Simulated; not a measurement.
How the smallest direct gap on the k points sampled of ZrSiO4 (I4₁/amd, No. 141) moves with the method

No measured value is used here.

Unless a cell is named, each level is at its own relaxed cell (r²SCAN 10.95 Å³/atom).

Task: Put these levels in order of the smallest direct gap on the k points sampled that they give for ZrSiO4 (I4₁/amd, No. 141), smallest first: HSE06, PBE0, dielectric-dependent PBEsol hybrid, r²SCAN.

Result: r²SCAN (5.46 eV), HSE06 (6.81 eV), dielectric-dependent PBEsol hybrid (7.42 eV), PBE0 (7.60 eV)

At these levels the smallest gap is indirect and lower: HSE06 6.53, dielectric-dependent PBEsol hybrid 7.12, r²SCAN 5.24, PBE0 7.31 eV. Computed values are for a static lattice. Spin–orbit coupling is included only where a level's name says +SOC; with heavier elements it mostly lowers gaps and can invert bands.  Values are at the PBEsol cell; r²SCAN at the level's own relaxed cell. Cutoffs and k meshes differ between the levels. The program's density-functional and Hartree–Fock values are scalar-relativistic unless marked +SOC, with PAW data made under PBE.
